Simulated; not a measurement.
BaO in the rock salt structure (space group Fm-3m, No. 225)

```
BaO
1.0
    0.00000     2.77200     2.77200
    2.77200     0.00000     2.77200
    2.77200     2.77200     0.00000
O Ba
1 1
Cartesian
  0.00000   0.00000   0.00000
  2.77200   2.77200   2.77200
```

Method: r2SCAN (plane waves to 500 eV, PAW, no spin-orbit coupling). k-mesh 10×10×10 (Γ-centred); smearing 0.05 eV (Fermi–Dirac).

The volume per atom is 21.30 Å³, the density is 5.98 g/cm³ and the band gap is 2.38 eV, direct at X. The electron mass is 1.2 mₑ along k, 0.39 mₑ across and the lowest conduction-band minima above the VBM is X along ⟨100⟩ 2.38 eV. The total energy is -3267.981 eV/atom (σ→0; compares only within this code and set-up).

Effective masses come from finite differences of ±0.01 Å⁻¹. Along k means along the line from Γ to the band edge. Stability against distortions was not tested.

The program is a first-principles code.
